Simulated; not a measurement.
Start of a relaxation of Si/Si0.875Ge0.125 zinc blende (001) superlattice on Si (the alloy is one fixed pattern in a 16-atom cell, repeated, and so ordered):

```
CELL_PARAMETERS angstrom
      7.73808     0.00000     0.00000
      0.00000     7.73808     0.00000
      0.00000     0.00000    32.98888
ATOMIC_POSITIONS crystal
  Si 0.00000 0.00000 0.00000
  Si 0.00000 0.50000 0.00000
  Si 0.50000 0.00000 0.00000
  Si 0.50000 0.50000 0.00000
  Si 0.25000 0.00000 0.04143
  Si 0.25000 0.50000 0.04143
  Si 0.75000 0.00000 0.04143
  Si 0.75000 0.50000 0.04143
  Si 0.25000 0.25000 0.08287
  Si 0.25000 0.75000 0.08287
  Si 0.75000 0.25000 0.08287
  Si 0.75000 0.75000 0.08287
  Si 0.00000 0.25000 0.12430
  Si 0.00000 0.75000 0.12430
  Si 0.50000 0.25000 0.12430
  Si 0.50000 0.75000 0.12430
  Si 0.00000 0.00000 0.16573
  Si 0.00000 0.50000 0.16573
  Si 0.50000 0.00000 0.16573
  Si 0.50000 0.50000 0.16573
  Si 0.25000 0.00000 0.20717
  Si 0.25000 0.50000 0.20717
  Si 0.75000 0.00000 0.20717
  Si 0.75000 0.50000 0.20717
  Si 0.25000 0.25000 0.24860
  Si 0.25000 0.75000 0.24860
  Si 0.75000 0.25000 0.24860
  Si 0.75000 0.75000 0.24860
  Si 0.00000 0.25000 0.29003
  Si 0.00000 0.75000 0.29003
  Si 0.50000 0.25000 0.29003
  Si 0.50000 0.75000 0.29003
  Si 0.00000 0.00000 0.33147
  Si 0.00000 0.50000 0.33147
  Si 0.50000 0.00000 0.33147
  Si 0.50000 0.50000 0.33147
  Si 0.25000 0.00000 0.37290
  Si 0.25000 0.50000 0.37290
  Si 0.75000 0.00000 0.37290
  Si 0.75000 0.50000 0.37290
  Si 0.25000 0.25000 0.41433
  Si 0.25000 0.75000 0.41433
  Si 0.75000 0.25000 0.41433
  Si 0.75000 0.75000 0.41433
  Si 0.00000 0.25000 0.45577
  Si 0.00000 0.75000 0.45577
  Si 0.50000 0.25000 0.45577
  Si 0.50000 0.75000 0.45577
  Si 0.00000 0.00000 0.49720
  Si 0.00000 0.50000 0.49720
  Si 0.50000 0.00000 0.49720
  Ge 0.50000 0.50000 0.49720
  Si 0.25000 0.00000 0.53910
  Si 0.25000 0.50000 0.53910
  Si 0.75000 0.00000 0.53910
  Si 0.75000 0.50000 0.53910
  Ge 0.25000 0.25000 0.58100
  Si 0.25000 0.75000 0.58100
  Si 0.75000 0.25000 0.58100
  Si 0.75000 0.75000 0.58100
  Si 0.00000 0.25000 0.62290
  Si 0.00000 0.75000 0.62290
  Si 0.50000 0.25000 0.62290
  Si 0.50000 0.75000 0.62290
  Si 0.00000 0.00000 0.66480
  Si 0.00000 0.50000 0.66480
  Si 0.50000 0.00000 0.66480
  Ge 0.50000 0.50000 0.66480
  Si 0.25000 0.00000 0.70670
  Si 0.25000 0.50000 0.70670
  Si 0.75000 0.00000 0.70670
  Si 0.75000 0.50000 0.70670
  Ge 0.25000 0.25000 0.74860
  Si 0.25000 0.75000 0.74860
  Si 0.75000 0.25000 0.74860
  Si 0.75000 0.75000 0.74860
  Si 0.00000 0.25000 0.79050
  Si 0.00000 0.75000 0.79050
  Si 0.50000 0.25000 0.79050
  Si 0.50000 0.75000 0.79050
  Si 0.00000 0.00000 0.83240
  Si 0.00000 0.50000 0.83240
  Si 0.50000 0.00000 0.83240
  Ge 0.50000 0.50000 0.83240
  Si 0.25000 0.00000 0.87430
  Si 0.25000 0.50000 0.87430
  Si 0.75000 0.00000 0.87430
  Si 0.75000 0.50000 0.87430
  Ge 0.25000 0.25000 0.91620
  Si 0.25000 0.75000 0.91620
  Si 0.75000 0.25000 0.91620
  Si 0.75000 0.75000 0.91620
  Si 0.00000 0.25000 0.95810
  Si 0.00000 0.75000 0.95810
  Si 0.50000 0.25000 0.95810
  Si 0.50000 0.75000 0.95810
```

Computed with PBE (plane waves to 420 eV, PAW). Scalar-relativistic, without spin–orbit coupling. Its k-point mesh 3×3×1, Fermi–Dirac width 0.01 eV.

Held fixed: cell quantities a, b, angles; free forces relaxed under 0.025 eV/Å.

What does it relax into, and how much energy is released?

The energy falls by 0.186 eV, and the end has space group C2.

```
CELL_PARAMETERS angstrom
      7.73808     0.00000     0.00000
      0.00000     7.73808     0.00000
      0.00000     0.00000    32.94288
ATOMIC_POSITIONS crystal
  Si 0.99950 0.99936 0.99979
  Si 0.99951 0.50064 0.99957
  Si 0.50050 0.99936 0.99954
  Si 0.50050 0.50064 0.99950
  Si 0.25016 0.99999 0.04099
  Si 0.25012 0.50000 0.04091
  Si 0.74983 0.99935 0.04123
  Si 0.74988 0.50064 0.04115
  Si 0.25011 0.25003 0.08243
  Si 0.25011 0.74996 0.08248
  Si 0.74989 0.25003 0.08250
  Si 0.74989 0.74996 0.08273
  Si 0.00012 0.25002 0.12395
  Si 0.00016 0.74997 0.12402
  Si 0.49988 0.25007 0.12398
  Si 0.49984 0.74993 0.12405
  Si 0.00011 0.00003 0.16546
  Si 0.00011 0.49996 0.16546
  Si 0.49989 0.00003 0.16547
  Si 0.49989 0.49996 0.16547
  Si 0.25002 0.00007 0.20696
  Si 0.25007 0.49993 0.20693
  Si 0.74998 0.00002 0.20693
  Si 0.74993 0.49998 0.20690
  Si 0.25003 0.25011 0.24840
  Si 0.25003 0.74989 0.24840
  Si 0.74997 0.25011 0.24839
  Si 0.74997 0.74989 0.24840
  Si 0.00007 0.25016 0.28981
  Si 0.00003 0.74984 0.28984
  Si 0.49993 0.25012 0.28988
  Si 0.49998 0.74988 0.28991
  Si 0.00004 0.00011 0.33113
  Si 0.00004 0.49989 0.33139
  Si 0.49997 0.00011 0.33136
  Si 0.49997 0.49989 0.33143
  Si 0.24936 0.00011 0.37271
  Si 0.25000 0.49988 0.37295
  Si 0.75065 0.00016 0.37263
  Si 0.75001 0.49984 0.37288
  Si 0.24936 0.24950 0.41437
  Si 0.24936 0.75049 0.41430
  Si 0.75064 0.24950 0.41432
  Si 0.75064 0.75051 0.41407
  Si 0.99999 0.25007 0.45615
  Si 0.99934 0.74993 0.45591
  Si 0.50001 0.24650 0.45545
  Si 0.50065 0.75349 0.45521
  Si 0.99937 0.99950 0.49741
  Si 0.99933 0.50051 0.49772
  Si 0.50065 0.99950 0.49757
  Ge 0.50065 0.50051 0.49770
  Si 0.24928 0.99651 0.53860
  Si 0.24634 0.50353 0.53962
  Si 0.75074 0.00007 0.53930
  Si 0.75364 0.49992 0.54032
  Ge 0.24872 0.24879 0.58143
  Si 0.24873 0.75121 0.58130
  Si 0.75129 0.24880 0.58145
  Si 0.75124 0.75118 0.58113
  Si 0.99637 0.24941 0.62420
  Si 0.99925 0.75060 0.62317
  Si 0.50366 0.24639 0.62322
  Si 0.50072 0.75358 0.62220
  Si 0.99876 0.99883 0.66507
  Si 0.99872 0.50120 0.66516
  Si 0.50127 0.99879 0.66498
  Ge 0.50128 0.50121 0.66507
  Si 0.24941 0.99642 0.70596
  Si 0.24640 0.50360 0.70694
  Si 0.75061 0.99939 0.70694
  Si 0.75359 0.50059 0.70791
  Ge 0.24879 0.24872 0.74881
  Si 0.24880 0.75128 0.74872
  Si 0.75121 0.24873 0.74890
  Si 0.75117 0.75124 0.74881
  Si 0.99642 0.24928 0.79167
  Si 0.99940 0.75075 0.79070
  Si 0.50361 0.24635 0.79065
  Si 0.50059 0.75363 0.78967
  Si 0.99882 0.99876 0.83274
  Si 0.99879 0.50127 0.83257
  Si 0.50119 0.99871 0.83242
  Ge 0.50121 0.50128 0.83244
  Si 0.25008 0.99637 0.87355
  Si 0.24647 0.50365 0.87425
  Si 0.74993 0.99925 0.87457
  Si 0.75349 0.50073 0.87527
  Ge 0.24949 0.24934 0.91616
  Si 0.24949 0.75067 0.91615
  Si 0.75050 0.24935 0.91630
  Si 0.75050 0.75063 0.91646
  Si 0.99650 0.24935 0.95866
  Si 0.00007 0.75066 0.95796
  Si 0.50350 0.24999 0.95842
  Si 0.49993 0.75001 0.95771
```
